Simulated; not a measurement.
BAs (zinc blende, F-43m), quasi-harmonic approximation with the program, PBE functional, plane-wave PAW. Dynamical quadrupoles are not included in the interpolation of the phonons between the solved wave vectors.

```tsv
T (K)	α_L (10⁻⁶/K)	C_P (J/mol/K)	bulk modulus B_T (GPa)	γ
50	0.3	___	129	0.48
100	1.2	13.2	129	0.57
200	3.0	26.2	128	0.74
500	6.2	43.6	125	0.91
700	6.9	46.9	123	0.94
750	7.0	47.4	122	0.94
900	___	48.5	121	0.95
950	7.4	48.8	120	0.95
```

Task: Some entries are withheld; supply them.

Result: 
- 50, C_P (J/mol/K): 3.6
- 900, α_L (10⁻⁶/K): 7.3

The crystal is held in this phase throughout; melting and phase transitions are not modelled.
